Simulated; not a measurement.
Base system: Ag in the fcc (Cu type) structure (space group Fm-3m, No. 225; a = 4.0009 Å; relaxed with 0.1 eV smearing). Axes: x, y, z lie along the cube axes.

All numbers come from plane-wave PAW DFT at the LDA level (unnamed code 420 eV), no spin-orbit coupling.

Before the change:

- Shortest interatomic distance = 2.829 Å

It is then changed as follows: the cell is stretched by 0.50 % along z with no lateral relaxation, atoms relaxed at fixed cell.

**Question.** How does this affect the stress?

**Answer.** The stress (xx, yy, zz, yz, xz, xy; compression positive) is (-0.6, -0.6, -0.8, 0.0, 0.0, 0.0) GPa.

**Question.** What does the calculation give for the energy relative to the base after the change?

**Answer.** The energy hardly moves.

The cells carry an imposed strain or load. No phonon test of stability was made.
